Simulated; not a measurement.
# Hypothetical P6_3/mmc SnSe2: one layer a cell, next layer shifted by a/√3 one way, start R3m

The parent structure is SnSe2 in the 2H-MoS2 type structure (space group P6_3/mmc, No. 194; a = 3.7697 Å, c = 11.2918 Å; a hypothetical phase, not in the database extracts checked; layered, stacked along the Cartesian z axis).

It is then changed as follows: the layers are restacked (one layer a cell, next layer shifted by a/√3 one way, start R3m; a/√3 is a third of the long diagonal of a hexagonal layer's cell, and shifts in brackets are in units of the in-plane vectors) and relaxed.

Method: Kohn–Sham DFT with the PBEsol-D3(BJ) functional, run with PAW and 420 eV plane waves, no spin-orbit coupling. Γ-centred 14×14×14 mesh, Fermi–Dirac width 0.05 eV, for the changed cell.

```tsv
quantity	base	changed	shift
volume per atom	23.16 Å³	23.01 Å³	-0.15 Å³
density	6.61 g/cm³	6.65 g/cm³	+0.04 g/cm³
shortest interatomic distance	2.779 Å	2.765 Å	-0.014 Å
energy relative to the base (σ→0) (to 0.01 eV only: unlike meshes or grids)	0.00 eV/atom	-0.01 eV/atom	-0.01 eV/atom
band gap	zero	zero	–
```

Whether these cells are dynamically stable was not tested. The final runs are not spin-polarised.
